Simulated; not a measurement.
Take BAsO₄ (space group I-4, No. 82; a = 4.511 Å, c = 6.799 Å) as the base. Axes: x, y, z lie along a, b, c of the conventional cell.

One thing is altered: a pure shear with ε_xz = ε_zx = 0.0073, atoms relaxed at fixed cell.

Levels (PAW): PBEsol (420 eV, without spin-orbit coupling); r2SCAN (500 eV, no SOC); HSE06 (420 eV, no SOC).

One geometry, relaxed with PBEsol, under each level:

```csv
level,band gap,lowest conduction level above the VBM at special points,pressure
PBEsol,4.58 eV,Γ 4.58 eV; Z 5.57 eV; R 5.58 eV; Y 5.61 eV,0.01 GPa
r2SCAN,5.30 eV,Γ 5.30 eV; Z 6.37 eV; R 6.37 eV; Y 6.40 eV,-2.54 GPa
HSE06,6.64 eV,Γ 6.64 eV; Z 7.78 eV; R 7.78 eV,–
```

Single points use the geometry relaxed with PBEsol. Their cutoffs differ, which shifts pressures a little. HSE06 was sampled on its mesh, a few special points and the semilocal edge points, so its gap is an upper bound. The cells carry an imposed strain or load. Stability against distortions was not tested. Labels are those of the standard path for the cell's own space group.
